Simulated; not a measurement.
# Interlayer binding energy of β-phase InSe (model structure) at several levels of theory

No measured value is used here.

| level (code) | value (meV/Å²) | cell (Å³/atom) |
|---|---|---|
| LDA | 10.1 | 28.03 |
| PBE | 0.8 | 33.66 |
| PBE-D3(BJ) | ___ | 29.51 |
| r²SCAN | 3.9 | 30.86 |
| PBE0-D3(BJ) | 22.0 | 29.51 |

Problem. Fill in the missing entries.

Solution. 
- PBE-D3(BJ), value (meV/Å²): 18.7

Values are at the level's own relaxed cell; PBE0-D3(BJ) at the PBE-D3(BJ) cell. The program's density-functional and Hartree–Fock values are scalar-relativistic unless marked +SOC, with PAW data made under PBE.

A model structure was made by putting elements into a prototype or built by hand; it is no filed structure, need not be a known phase, and can be a saddle point held by its symmetry.
